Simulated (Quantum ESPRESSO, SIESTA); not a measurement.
Equation of state of AlB2-type MgB2 (space group 191): energy against volume (SIESTA, LDA)

```
MgB2
1.0
    2.96982     0.00000     0.00000
   -1.48491     2.57194     0.00000
    0.00000     0.00000     3.38310
Mg B
1 2
Direct
  0.00000   0.00000   0.00000
  0.66667   0.33333   0.50000
  0.33333   0.66667   0.50000
```

Computed with LDA PW92, numerical atomic orbitals DZP, PseudoDojo LDA standard norm-conserving potentials (rewritten from UPF to PSML) in SIESTA. Settings: XC.functional = LDA; XC.authors = PW92; potentials = PseudoDojo LDA standard; PAO.BasisSize = DZP; PAO.EnergyShift = 0.01 Ry; MeshCutoff = 455 Ry; kgrid.MonkhorstPack = 22 22 17; OccupationFunction = FD; ElectronicTemperature = 0.05 eV; MaxSCFIterations = 150; SCF.Mixer.Method = Broyden; SCF.Mixer.Weight = 0.25; SCF.Mixer.History = 6; SCF.DM.Tolerance = 1.0E-04. The cell above is the first row's. The rows scale it uniformly. In all rows fractional positions and the k mesh are held. E is the free energy at the stated smearing, counted from the lowest row.

| V (Å^3/atom) | E (meV/atom) |
|---|---|
| 8.614 | ? |
| 8.801 | 23.20 |
| 8.988 | 11.04 |
| 9.175 | 3.42 |
| 9.363 | 0.00 |
| 9.550 | 0.21 |
| 9.737 | 3.77 |
| 9.924 | 10.41 |
| 10.112 | 19.83 |

Taking the third-order Birch-Murnaghan form, a cubic in V^(-2/3) for E over the 8 complete rows: With u = V^(-2/3) - 0.224, the rows have u = 0.010591, 0.007326, 0.004172, 0.001108, -0.001841, -0.004694, -0.007458, -0.010150. Least squares gives E = -0.365 + 66.05·u + 203108·u² + 63887·u³. Residuals (row less fit): 0.007, -0.005, -0.030, 0.042, 0.009, -0.024, -0.003, 0.008; standard error 0.030 (degrees of freedom: 4). Its minimum lies at u = -0.000163, so V0 = (0.223837)^(-3/2) = 9.443. There d²E/du² = 406200 and d³E/du³ = 383300, so B0 = (4/9) × 9.443^(-7/3) × 406200 × 0.160218 = 153 GPa (the last factor turns the table's units into GPa), and B0' = 4 + (2/3) × 0.223837 × (383300)/406200 = 4.1. The program's pressures in the fitted runs (not shown) pass through zero at V = 9.44, 0.01 % from this V0.

### Question
Estimate the missing E (V = 8.614); what did the run itself give?

### Answer
u = 0.013974, so E = -0.365 + 66.05 × 0.013974 + 203108 × 0.013974² + 63887 × 0.013974³ = 40.394 meV/atom. The calculation gives 40.49 meV/atom, 0.096 meV/atom above the prediction (0.2 % of the range of E in the table). The row lies outside the fitted rows, so this is an extrapolation. From the scatter of the fitted rows alone, a prediction at this place has a standard error of 0.087 meV/atom, so the miss is 1.1 times that.

Carrying the step between the two nearest rows on in a straight line would have given 35.36, off by 5.13; series whose last step already gives the withheld value aren't shown. The scan was laid around a cell of about the measured size, scaled by a guess for this functional; axis ratios and inner coordinates come from that cell. The runs keep the symmetry of the cell, so they don't test it for distortions. A plane-wave scan with LDA in the PZ parametrization (Quantum ESPRESSO, GBRV) gives V0 = 9.22 Å^3/atom and B0 = 164 GPa; a Birch-Murnaghan fit to all rows here lies 2.4 % from it in V0 and -6 % in B0; the two differ in basis, potentials and LDA parametrization, and may differ in mesh. Values carry the incompleteness of an atom-centred basis. The shape of the cell and the inner coordinates aren't relaxed, so V0 and B0 belong to this uniform scaling; a relaxed crystal lies no higher in energy and is usually softer. Cutoffs and mesh are single choices, not tested for convergence of this quantity. Series with a scatter that would blur these digits, or in which a gap closes, are not shown. Nor are scans whose minimum lies at an end fitted in this form.
